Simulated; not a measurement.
Results of r²SCAN (plane waves, PAW) for fcc Yb.

Numerical settings: plane-wave cutoff 600 eV, 20×20×20 k mesh, Fermi–Dirac smearing of a width set by the program, no spin polarisation, scalar-relativistic PAW data made under PBE.

Computed at the level's own relaxed cell.

Hill averages of the elastic tensor: K = 19.4 GPa, G = 8.4 GPa. The crystal is strongly anisotropic: G lies between a Reuss bound of 3.9 GPa and a Voigt bound of 12.9 GPa, so what follows from its Hill average is a rough estimate. Volume 35.199 Å³/atom, mean atomic mass 173.040 u.

### Question
Work out the density, the sound velocities of a polycrystal and the elastic Debye temperature at this level.

### Answer
ρ = 1.66054 × 173.040/35.199 = 8.163 g/cm³. v_l = √[(K + 4G/3)/ρ] = 1.936 km/s and v_t = √(G/ρ) = 1.014 km/s. The mean follows from 3/v_m³ = 1/v_l³ + 2/v_t³: v_m = 1.134 km/s. Θ_D = (ħ/k_B) v_m (6π²/V)^(1/3) = 76.38 K Å s/km × 1.134 × 1.1893 Å⁻¹ = 103 K, counting all atoms of the cell.
